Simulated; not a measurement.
Start of a relaxation of tetragonal BaTiO3 (1 1 0) on alpha quartz (1 1 0) (film strained to the substrate, faces as cut), prepared with a machine-learned potential:

```yaml
crystal:
  lattice:
    - [8.69685, 0.00000, 0.05744]
    - [0.00000, 5.50951, -0.03778]
    - [-2.72645, -2.93350, 25.51264]
  atoms:
    - { symbol: Si, position: [0.71147, 0.35563, 0.07265] }
    - { symbol: Si, position: [0.94865, 0.95884, 0.02382] }
    - { symbol: Si, position: [0.20629, 0.71455, 0.08270] }
    - { symbol: O, position: [0.81971, 0.13075, 0.05162] }
    - { symbol: O, position: [0.37085, 0.85810, 0.08795] }
    - { symbol: O, position: [0.18363, 0.51040, 0.03190] }
    - { symbol: O, position: [0.55586, 0.23049, 0.08748] }
    - { symbol: O, position: [0.07595, 0.92469, 0.07333] }
    - { symbol: O, position: [0.67851, 0.53812, 0.02669] }
    - { symbol: Si, position: [0.25207, 0.42491, 0.18181] }
    - { symbol: Si, position: [0.48017, 0.05849, 0.12483] }
    - { symbol: Si, position: [0.75043, 0.73609, 0.17323] }
    - { symbol: O, position: [0.38899, 0.24060, 0.16552] }
    - { symbol: O, position: [0.89683, 0.92222, 0.18571] }
    - { symbol: O, position: [0.78573, 0.52399, 0.12633] }
    - { symbol: O, position: [0.10923, 0.25831, 0.19329] }
    - { symbol: O, position: [0.60276, 0.90401, 0.15921] }
    - { symbol: O, position: [0.19237, 0.59832, 0.13757] }
    - { symbol: Si, position: [0.77707, 0.47845, 0.27732] }
    - { symbol: Si, position: [0.00818, 0.10270, 0.22692] }
    - { symbol: Si, position: [0.27049, 0.80629, 0.28157] }
    - { symbol: O, position: [0.91740, 0.29433, 0.26545] }
    - { symbol: O, position: [0.40379, 0.01666, 0.28977] }
    - { symbol: O, position: [0.31439, 0.59477, 0.23615] }
    - { symbol: O, position: [0.63417, 0.31572, 0.29047] }
    - { symbol: O, position: [0.10914, 0.93342, 0.26443] }
    - { symbol: O, position: [0.72292, 0.61451, 0.22631] }
    - { symbol: Si, position: [0.31046, 0.54018, 0.38402] }
    - { symbol: Si, position: [0.53379, 0.17895, 0.32794] }
    - { symbol: Si, position: [0.79454, 0.86382, 0.37827] }
    - { symbol: O, position: [0.45995, 0.38355, 0.36819] }
    - { symbol: O, position: [0.92896, 0.07280, 0.39048] }
    - { symbol: O, position: [0.83411, 0.67272, 0.32820] }
    - { symbol: O, position: [0.17325, 0.35007, 0.39076] }
    - { symbol: O, position: [0.63362, 0.99714, 0.36248] }
    - { symbol: O, position: [0.25232, 0.69631, 0.33623] }
    - { symbol: Si, position: [0.83553, 0.59001, 0.47956] }
    - { symbol: Si, position: [0.06289, 0.23058, 0.42856] }
    - { symbol: Si, position: [0.31920, 0.93067, 0.48362] }
    - { symbol: O, position: [0.99399, 0.45279, 0.46595] }
    - { symbol: O, position: [0.44932, 0.14873, 0.49029] }
    - { symbol: O, position: [0.36181, 0.71836, 0.43746] }
    - { symbol: O, position: [0.71206, 0.38122, 0.48898] }
    - { symbol: O, position: [0.15500, 0.04517, 0.46399] }
    - { symbol: O, position: [0.77148, 0.72408, 0.42871] }
    - { symbol: Si, position: [0.37491, 0.65632, 0.58563] }
    - { symbol: Si, position: [0.58836, 0.29899, 0.52717] }
    - { symbol: Si, position: [0.83945, 0.00094, 0.57841] }
    - { symbol: O, position: [0.53309, 0.54775, 0.56021] }
    - { symbol: O, position: [0.95995, 0.23724, 0.57943] }
    - { symbol: O, position: [0.86879, 0.79233, 0.53037] }
    - { symbol: O, position: [0.22619, 0.45618, 0.57919] }
    - { symbol: O, position: [0.66388, 0.11120, 0.56782] }
    - { symbol: O, position: [0.30415, 0.82128, 0.53791] }
    - { symbol: Ba, position: [0.14334, 0.18951, 0.67067] }
    - { symbol: Ba, position: [0.62818, 0.19143, 0.68331] }
    - { symbol: Ti, position: [0.87132, 0.69915, 0.69462] }
    - { symbol: Ti, position: [0.37063, 0.71171, 0.69969] }
    - { symbol: O, position: [0.66821, 0.70312, 0.69813] }
    - { symbol: O, position: [0.16436, 0.70744, 0.69699] }
    - { symbol: O, position: [0.86831, 0.90348, 0.63511] }
    - { symbol: O, position: [0.39507, 0.87819, 0.63528] }
    - { symbol: O, position: [0.88360, 0.41282, 0.64610] }
    - { symbol: O, position: [0.39548, 0.43893, 0.63818] }
    - { symbol: Ba, position: [0.15901, 0.77405, 0.80461] }
    - { symbol: Ba, position: [0.65956, 0.76886, 0.80358] }
    - { symbol: Ti, position: [0.90704, 0.26893, 0.80177] }
    - { symbol: Ti, position: [0.40104, 0.27293, 0.80479] }
    - { symbol: O, position: [0.70225, 0.26722, 0.80316] }
    - { symbol: O, position: [0.19726, 0.27640, 0.80533] }
    - { symbol: O, position: [0.91980, 0.51242, 0.75452] }
    - { symbol: O, position: [0.42181, 0.48412, 0.74793] }
    - { symbol: O, position: [0.92566, 0.00405, 0.74773] }
    - { symbol: O, position: [0.41991, 0.99614, 0.74630] }
    - { symbol: Ba, position: [0.19880, 0.34623, 0.93383] }
    - { symbol: Ba, position: [0.70441, 0.34355, 0.92560] }
    - { symbol: Ti, position: [0.93156, 0.83649, 0.90959] }
    - { symbol: Ti, position: [0.42968, 0.83674, 0.91216] }
    - { symbol: O, position: [0.72546, 0.84247, 0.90837] }
    - { symbol: O, position: [0.22355, 0.82876, 0.91214] }
    - { symbol: O, position: [0.95295, 0.04638, 0.86018] }
    - { symbol: O, position: [0.44805, 0.03966, 0.85490] }
    - { symbol: O, position: [0.95555, 0.53774, 0.86837] }
    - { symbol: O, position: [0.45759, 0.54333, 0.85849] }
    - { symbol: O, position: [0.90802, 0.68433, 0.99037] }
    - { symbol: O, position: [0.47461, 0.61168, 0.96464] }
    - { symbol: O, position: [0.99558, 0.08431, 0.97315] }
    - { symbol: O, position: [0.47997, 0.10090, 0.96242] }
```

Calculation: PBE (plane waves to 420 eV, PAW). Scalar-relativistic, without spin–orbit coupling; the runs are not spin-polarised. Its k-point mesh 3×4×1, Fermi–Dirac width 0.05 eV.

Held fixed: cell quantities a, b, gamma; free forces relaxed under 0.04 eV/Å.

**Question.** What does it relax into, and how much energy is released?

**Answer.** The energy falls by 3.716 eV, and the end has space group P1.

```yaml
crystal:
  lattice:
    - [8.69657, 0.00049, 0.09062]
    - [0.00075, 5.50820, -0.12581]
    - [-2.62994, -3.34008, 25.62502]
  atoms:
    - { symbol: Si, position: [0.74388, 0.31141, 0.08272] }
    - { symbol: Si, position: [0.96425, 0.93276, 0.02024] }
    - { symbol: Si, position: [0.23066, 0.65383, 0.08266] }
    - { symbol: O, position: [0.85937, 0.08658, 0.06270] }
    - { symbol: O, position: [0.38461, 0.82465, 0.08801] }
    - { symbol: O, position: [0.23499, 0.40617, 0.04161] }
    - { symbol: O, position: [0.59002, 0.16638, 0.09242] }
    - { symbol: O, position: [0.09797, 0.83328, 0.05998] }
    - { symbol: O, position: [0.71393, 0.48599, 0.03882] }
    - { symbol: Si, position: [0.26582, 0.40077, 0.18230] }
    - { symbol: Si, position: [0.49564, 0.01520, 0.12783] }
    - { symbol: Si, position: [0.75999, 0.71456, 0.18050] }
    - { symbol: O, position: [0.40512, 0.21925, 0.16549] }
    - { symbol: O, position: [0.89452, 0.92387, 0.18771] }
    - { symbol: O, position: [0.80706, 0.47946, 0.13884] }
    - { symbol: O, position: [0.12254, 0.22603, 0.18991] }
    - { symbol: O, position: [0.60126, 0.84811, 0.16357] }
    - { symbol: O, position: [0.20636, 0.58434, 0.14097] }
    - { symbol: Si, position: [0.79855, 0.46782, 0.28242] }
    - { symbol: Si, position: [0.02096, 0.09234, 0.22662] }
    - { symbol: Si, position: [0.28042, 0.79699, 0.28057] }
    - { symbol: O, position: [0.94661, 0.30313, 0.26751] }
    - { symbol: O, position: [0.41441, 0.00810, 0.28810] }
    - { symbol: O, position: [0.32625, 0.56815, 0.23792] }
    - { symbol: O, position: [0.66023, 0.28463, 0.29109] }
    - { symbol: O, position: [0.11879, 0.91548, 0.26187] }
    - { symbol: O, position: [0.73903, 0.62339, 0.23643] }
    - { symbol: Si, position: [0.32226, 0.54359, 0.38110] }
    - { symbol: Si, position: [0.54640, 0.16692, 0.32674] }
    - { symbol: Si, position: [0.80069, 0.87114, 0.38111] }
    - { symbol: O, position: [0.47326, 0.38736, 0.36559] }
    - { symbol: O, position: [0.93125, 0.08981, 0.39100] }
    - { symbol: O, position: [0.84995, 0.65403, 0.33638] }
    - { symbol: O, position: [0.18586, 0.35444, 0.38948] }
    - { symbol: O, position: [0.63673, 0.98701, 0.36333] }
    - { symbol: O, position: [0.25974, 0.70273, 0.33611] }
    - { symbol: Si, position: [0.85151, 0.61595, 0.48145] }
    - { symbol: Si, position: [0.07153, 0.24534, 0.42652] }
    - { symbol: Si, position: [0.32696, 0.94922, 0.47926] }
    - { symbol: O, position: [0.00810, 0.47536, 0.46579] }
    - { symbol: O, position: [0.45649, 0.17119, 0.48791] }
    - { symbol: O, position: [0.37459, 0.72936, 0.43495] }
    - { symbol: O, position: [0.72953, 0.40673, 0.49236] }
    - { symbol: O, position: [0.16163, 0.06243, 0.46233] }
    - { symbol: O, position: [0.77898, 0.75840, 0.43472] }
    - { symbol: Si, position: [0.38375, 0.69297, 0.57890] }
    - { symbol: Si, position: [0.59812, 0.31298, 0.52574] }
    - { symbol: Si, position: [0.83572, 0.01170, 0.58073] }
    - { symbol: O, position: [0.54399, 0.55924, 0.56258] }
    - { symbol: O, position: [0.94537, 0.27984, 0.59359] }
    - { symbol: O, position: [0.89633, 0.82276, 0.53308] }
    - { symbol: O, position: [0.26679, 0.45492, 0.58677] }
    - { symbol: O, position: [0.66300, 0.11173, 0.56343] }
    - { symbol: O, position: [0.30846, 0.83430, 0.53270] }
    - { symbol: Ba, position: [0.11477, 0.20555, 0.68672] }
    - { symbol: Ba, position: [0.61052, 0.19809, 0.68379] }
    - { symbol: Ti, position: [0.85797, 0.71435, 0.69579] }
    - { symbol: Ti, position: [0.34851, 0.71467, 0.69645] }
    - { symbol: O, position: [0.65570, 0.69471, 0.69621] }
    - { symbol: O, position: [0.14279, 0.72153, 0.69423] }
    - { symbol: O, position: [0.85001, 0.90812, 0.63538] }
    - { symbol: O, position: [0.39710, 0.86995, 0.63451] }
    - { symbol: O, position: [0.86290, 0.39566, 0.63675] }
    - { symbol: O, position: [0.33699, 0.40051, 0.63612] }
    - { symbol: Ba, position: [0.13758, 0.78825, 0.80331] }
    - { symbol: Ba, position: [0.64076, 0.78907, 0.80340] }
    - { symbol: Ti, position: [0.88472, 0.29198, 0.80327] }
    - { symbol: Ti, position: [0.37395, 0.28738, 0.80223] }
    - { symbol: O, position: [0.68053, 0.28553, 0.79791] }
    - { symbol: O, position: [0.16801, 0.28166, 0.79577] }
    - { symbol: O, position: [0.90565, 0.49021, 0.74483] }
    - { symbol: O, position: [0.39607, 0.48509, 0.74093] }
    - { symbol: O, position: [0.89756, 0.99250, 0.74583] }
    - { symbol: O, position: [0.39986, 0.99980, 0.74296] }
    - { symbol: Ba, position: [0.18188, 0.39027, 0.94453] }
    - { symbol: Ba, position: [0.68481, 0.39051, 0.94031] }
    - { symbol: Ti, position: [0.91740, 0.86700, 0.90786] }
    - { symbol: Ti, position: [0.39052, 0.86273, 0.90958] }
    - { symbol: O, position: [0.71386, 0.87907, 0.90625] }
    - { symbol: O, position: [0.17989, 0.85420, 0.90783] }
    - { symbol: O, position: [0.93109, 0.08754, 0.85778] }
    - { symbol: O, position: [0.41558, 0.06775, 0.84996] }
    - { symbol: O, position: [0.92435, 0.57667, 0.85630] }
    - { symbol: O, position: [0.41734, 0.57752, 0.84913] }
    - { symbol: O, position: [0.92294, 0.68963, 0.97494] }
    - { symbol: O, position: [0.44330, 0.65121, 0.95411] }
    - { symbol: O, position: [0.97888, 0.11282, 0.97515] }
    - { symbol: O, position: [0.44173, 0.14253, 0.95330] }
```
